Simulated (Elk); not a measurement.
Elk run on a sheet of TaS2 (3 atoms in the cell): self-consistent single point.

Level of theory: PBE, spin-orbit coupling in second variation, all-electron FP-LAPW, Elk's shipped species files, default APW+lo basis run with Elk.

```
TaS2
1.0
    3.59287     0.00000     0.00000
   -1.79644     3.11152     0.00000
    0.00000     0.00000    16.92031
Ta S
1 2
Cartesian
  0.00000   0.00000   8.46016
  0.00000   2.07435   9.92031
  1.79644   1.03717   7.00000
```

Reference input (self-consistent single point, DFT, PBE, all-electron FP-LAPW, Elk's shipped species files, default APW+lo basis): xctype = 20; rgkmax = 7; stype = 3; swidth = 0.00183747 Ha; ngridk = 6 6 1; rmtscf = 0.9. This run's input differs from it in these lines:

```diff
@@ -6,2 +6,5 @@
 
+spinorb
+  .true.
+
 rgkmax
@@ -11,2 +14,8 @@
   0.9
+
+lmaxi
+  3
+
+nempty
+  10
```

Log, with long lists cut:

```
│ Self-consistent loop started │
│ Loop number : 1 │
 total energy                :     -16405.2691251
 total moment                :   0.5103819879E-20 -0.8872779057E-19 -0.2159972609E-21
│ Loop number : 2 │
 total energy                :     -16406.2007233
 total moment                :   0.2582437907E-18 -0.4716761678E-18 -0.2881519275E-21
RMS change in Kohn-Sham potential (target) :   0.2250282487     (  0.1000000000E-05)
Absolute change in total energy (target)   :   0.9315982353     (  0.1000000000E-03)
│ Loop number : 3 │
 total energy                :     -16406.0115405
   [... lines left out ...]
 total energy                :     -16424.8226437
 total moment                :   0.1255393945E-15  0.1441720704E-15 -0.2789013020E-21
RMS change in Kohn-Sham potential (target) :   0.9781901812E-07 (  0.1000000000E-05)
Absolute change in total energy (target)   :   0.1273673770E-03 (  0.1000000000E-03)
│ Loop number : 18 │
 total energy                :     -16424.8226536
 total moment                :   0.1254870481E-15  0.1443894972E-15 -0.1373220352E-20
RMS change in Kohn-Sham potential (target) :   0.3624279625E-07 (  0.1000000000E-05)
Absolute change in total energy (target)   :   0.2195199340E-04 (  0.1000000000E-03)
Convergence targets achieved

│ Loop number : 19 │

Energies :
 Fermi                       :    -0.431595034545E-01
 xc effective B-field        :    -0.119521174517E-07
 external B-field            :      0.00000000000
 total energy                :     -16424.8226620
 (external B-field energy excluded from total)

Density of states at Fermi energy :    35.73353895
 (states/Hartree/unit cell)

Estimated indirect band gap :   0.1149104404E-01
 from k-point      1 to k-point      6
Estimated direct band gap   :   0.3033801467E-01
 at k-point      2

Charges :
 core                        :    66.00000000
 valence                     :    39.00000000
 interstitial                :    6.672141728
 muffin-tins (core leakage)
  species :    1 (Ta)
   atom    1                 :    70.66993487     (  0.1525251832E-05)
   [... lines left out ...]
  species :    2 (S)
   atom    1                 :  -0.4469381129E-19  0.5160945232E-19   0.000000000
   atom    2                 :  -0.4469381129E-19  0.5160945232E-19   0.000000000
 total in muffin-tins        :  -0.8949068472E-19  0.1033799189E-18 -0.7281674830E-21
 total moment                :   0.1255679379E-15  0.1443345051E-15 -0.7140347533E-21

│ Self-consistent loop stopped │
```

The run converged in 19 iterations. The count includes the last loop, which Elk runs after its targets are met. 

The starting cell was generated: these elements placed on a structure prototype, without a prior relaxation; it need not be a known phase or ordering of this composition. Its lattice was rescaled in the plane by a random factor within 2.5 % of one. Values depend on the basis (sphere radii, cutoffs, local orbitals), which need not be converged. The log's line on a gap gives a spacing of levels on this mesh, which the program prints for metals too.

Cost on one core of a shared machine: roughly 30 s.
